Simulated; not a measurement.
Consider this model of amorphous Si36N48.

```xyz
84
Lattice="9.9160 0.0000 0.0000 0.0000 9.9160 0.0000 0.0000 0.0000 9.9160" Properties=species:S:1:pos:R:3 pbc="T T T"
Si     5.0792     6.6864     2.0098
Si     2.0484     9.7562     4.0783
Si     3.2585     1.3819     8.4560
Si     0.7646     7.5841     0.0958
Si     8.6013     9.3465     4.0874
Si     7.0805     1.2490     5.8849
Si     2.4961     1.5058     6.2283
Si     6.7185     4.2738     7.2327
Si     1.6373     0.3142     0.6371
Si     6.5936     1.4495     8.3331
Si     9.2669     2.3725     0.0255
Si     7.5764     2.0159     3.0917
Si     5.5961     4.8634     9.3924
Si     8.2961     7.0348     6.5182
Si     4.8351     1.5804     3.6571
Si     3.5515     4.4354     6.7833
Si     1.1973     6.2279     7.4695
Si     7.6828     5.3440     2.4279
Si     6.4757     6.8483     4.8249
Si     0.8454     3.4420     7.5027
Si     3.0138     8.6472     8.0435
Si     8.3174     0.0116     0.8270
Si     9.1015     4.9372     5.3051
Si     5.9602     8.4411     7.2712
Si     2.3254     5.4719     2.2153
Si     8.9247     4.9067     9.6571
Si     9.7807     1.9388     4.9736
Si     3.1071     3.9589     4.3589
Si     3.4292     7.1075     5.5208
Si     5.3541     8.1217     0.1116
Si     7.9135     7.5241     9.7816
Si     5.1228     4.0101     2.2738
Si     1.3980     7.9227     2.9436
Si     9.8958     3.9023     2.7624
Si     4.5137     1.9885     0.5477
Si     3.9550     9.6358     2.3835
N      4.5137     8.2345     1.6588
N      1.4232     1.1575     4.9596
N      7.3675     5.4366     5.8888
N      9.0281     5.2080     3.5756
N      6.8704     8.8020     0.3357
N      5.1900     7.5538     5.8107
N      7.0144     2.5876     6.9958
N      7.8155     7.9424     5.0549
N      4.9550     1.6562     8.8375
N      6.3795     1.6589     4.3663
N      6.4747     0.1633     7.0843
N      4.2009     3.1297     3.3690
N      7.7503     1.4339     9.6844
N      6.8462     3.7287     2.5505
N      3.3299     2.9678     5.7913
N      5.4212     6.3594     0.3351
N      2.0133     4.7249     7.5359
N      8.1426     6.0633     0.8859
N      2.4664     7.3688     7.0250
N      7.2590     4.6695     8.8347
N      3.2489     0.1983     7.1340
N      9.2646     8.4613     0.4021
N      7.4793     7.5544     7.9278
N      6.3726     6.3881     3.1469
N      3.8168     0.2676     4.0633
N      4.8697     3.6880     0.6074
N      1.6950     4.2398     3.1820
N      0.0015     3.4539     5.8713
N      4.6846     8.3775     8.4898
N      1.7991     2.0490     7.7034
N      9.2291     2.4963     3.4613
N      5.0128     4.6366     7.7070
N      0.3001     6.2929     8.9855
N      7.9474     0.2917     2.5971
N      3.5128     5.3855     5.2841
N      3.9757     5.4690     2.4175
N      1.4124     6.7789     1.6553
N      0.2800     8.8420     3.7784
N      0.1017     0.9957     0.6781
N      2.6033     7.8908     4.2000
N      8.6472     0.6971     5.3517
N      9.8005     6.2108     6.3085
N      2.1626     9.5453     2.2183
N      9.4263     3.8166     1.1215
N      2.8824     1.4129     0.2164
N      4.9617     1.0787     1.9349
N      9.5937     3.5129     8.6814
N      1.9316     8.7777     9.4520
```

All values below come from PBE, scalar-relativistic without spin-orbit coupling (plane waves to 420 eV, PAW).

Preparation: random packing, a CHGNet melt and quench, and a DFT relaxation. N atoms were pushed apart under 1.9 Å during the dynamics, to hinder bonds among them. The hot cell started wider than the set density and was brought back towards it in steps. It is the lowest in DFT energy of 2 quenches. It is a model cell: composition and starting density were chosen by hand, and all elements were melted together. No dispersion term was used. Its density started from a set value of 2.87 and ended at 2.87 g/cm³. The quench (nominally 600 K/ps over its main leg) was far faster than any real one, so the model tends to hold more defects than a real film. One small periodic cell is one sample of the glass; other quenches scatter about these values. The volume was held where the preparation left it, at a PBE pressure of -1.4 GPa (tension). Stress components on the final sampling reach 3.6 GPa.

Bonds are counted up to Si-Si 2.60 Å, Si-N 2.16 Å, N-N 1.70 Å. Two cations that share two anions don't count as bonded, nor two that share one unless they lie closer than Si-Si 2.38 Å.

Q: Give the coordination numbers, mean bond lengths and angles.

A: 
The mean coordination of Si by anions is 4.06 (1 with 3, 32 with 4, 3 with 5), the mean coordination of N comes out as 3.04 (46 with 3, 2 with 4) and the mean Si-N bond is 1.774 Å (spread 0.072 Å, 146 counted). The bond angle at Si is mean 109.0°, spread 14.6° and the bond angle at N is mean 117.1°, spread 19.2°.

Q: Which atoms depart from the most common coordination of their element?

A: Si2 has 5 (N38 1.70 Å, N61 1.82 Å, N79 1.88 Å, N76 1.95 Å, N74 2.01 Å); Si22 has 5 (N58 1.80 Å, N70 1.83 Å, N49 1.86 Å, N41 1.90 Å, N75 1.97 Å); Si25 has 3 (N72 1.66 Å, N63 1.69 Å, N73 1.69 Å); Si26 has 5 (N54 1.81 Å, N83 1.83 Å, N80 1.83 Å, N56 1.87 Å, N69 2.01 Å); N39 has 4 (Si8 1.89 Å, Si23 1.90 Å, Si14 1.95 Å, Si19 1.98 Å); N79 has 4 (Si9 1.80 Å, Si36 1.80 Å, Si2 1.88 Å, Si33 1.93 Å).

Q: List the pairs of like atoms that count as bonded by the rules above.

A: There are none by these rules.

Q: What Bader charges do the atoms carry, from a run on the zone centre alone?

A: Means (range): Si +3.07 e (+2.94 to +3.13), N -2.30 e (-2.37 to -2.21).
```
atom  charge (e)
----  ----------
Si1        +3.12
Si2        +3.04
Si3        +3.02
Si4        +3.08
Si5        +3.04
Si6        +3.12
Si7        +3.11
Si8        +3.04
Si9        +3.10
Si10       +3.07
Si11       +3.05
Si12       +2.96
Si13       +3.08
Si14       +3.01
Si15       +3.13
Si16       +3.08
Si17       +3.11
Si18       +3.04
Si19       +3.01
Si20       +3.13
Si21       +3.11
Si22       +3.07
Si23       +3.03
Si24       +3.04
Si25       +2.94
Si26       +3.06
Si27       +3.12
Si28       +3.08
Si29       +3.08
Si30       +3.11
Si31       +3.02
Si32       +3.07
Si33       +3.03
Si34       +3.11
Si35       +3.11
Si36       +3.08
N37        -2.36
N38        -2.35
N39        -2.27
N40        -2.33
N41        -2.31
N42        -2.24
N43        -2.31
N44        -2.26
N45        -2.32
N46        -2.34
N47        -2.30
N48        -2.37
N49        -2.25
N50        -2.22
N51        -2.30
N52        -2.31
N53        -2.35
N54        -2.27
N55        -2.32
N56        -2.25
N57        -2.32
N58        -2.31
N59        -2.24
N60        -2.30
N61        -2.30
N62        -2.34
N63        -2.28
N64        -2.28
N65        -2.33
N66        -2.33
N67        -2.34
N68        -2.29
N69        -2.26
N70        -2.21
N71        -2.32
N72        -2.30
N73        -2.33
N74        -2.24
N75        -2.28
N76        -2.24
N77        -2.33
N78        -2.32
N79        -2.34
N80        -2.27
N81        -2.34
N82        -2.31
N83        -2.31
N84        -2.30
```
